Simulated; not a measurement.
This concerns the reaction energy. Reaction: FeS (P4/nmm) + H2S (gas) → FeS2 (Pa-3) + H2 (gas). The sign is products less reactants.

FeS2 (Pa-3), 12 atoms in the cell; spin state with PBE: no moments, k-point mesh 6×6×6 on the run's own vectors.
```
FeS2
1.0
    5.34682     0.00000     0.00000
    0.00000     5.34682     0.00000
    0.00000     0.00000     5.34682
Fe S
4 8
Cartesian
  0.00000   2.67341   2.67341
  2.67341   2.67341   0.00000
  2.67341   0.00000   2.67341
  0.00000   0.00000   0.00000
  2.04450   0.62891   4.71791
  3.30232   4.71791   0.62891
  0.62891   4.71791   2.04450
  4.71791   0.62891   3.30232
  4.71791   2.04450   0.62891
  0.62891   3.30232   4.71791
  3.30232   3.30232   3.30232
  2.04450   2.04450   2.04450
```

FeS (P4/nmm), 4 atoms in the cell; metallic (partly filled levels) with PBE; spin state with PBE: no moments, k-point mesh 10×10×6 on the run's own vectors.
Space group P4/nmm, origin choice 1 (No. 129); a = b = 3.5656 Å, c = 4.8654 Å, α = β = γ = 90.00°

```csv
atom,site,symmetry,x,y,z
Fe,2a,-4m2,0.0000,0.0000,0.0000
S,2c,4mm,0.5000,0.0000,0.2492
```

An isolated H2 molecule (singlet) in a box of 11 × 11 × 13 Å.

An isolated H2S molecule (singlet) in a box of 11 × 13 × 13 Å.

Plane-wave PAW calculations with the program, its default PAW set, cutoff 420 eV. The structures are at rest with PBE+D3(BJ); other levels are single points on them. Neutral cells; Fermi-Dirac smearing of at most 0.05 eV in the solids, energies taken to zero width. The lattices are those relaxed with PBE+D3(BJ), so at other levels the solids can be strained, which adds to the spread. A dispersion term (D3(BJ), or D4 for r2SCAN) was computed beside these levels and is taken off wherever the name lacks it. Space groups of crystals are read within 0.01 Å. Nuclei at rest; no vibrational terms. The structures are the rest points that the relaxations reached, not proven lowest. The d electrons get no Hubbard U.

Task: Give the value at the level PBE+D3(BJ).

Result: -0.88 eV, for FeS (P4/nmm) + H2S (gas) → FeS2 (Pa-3) + H2 (gas).

Task: List the value at the remaining levels and say how far they part.

Result: 
```csv
Level,value (eV),less PBE+D3(BJ)
PBE,-0.27,0.61
```

The levels shown span 0.61 eV, from PBE+D3(BJ) (-0.88) to PBE (-0.27).
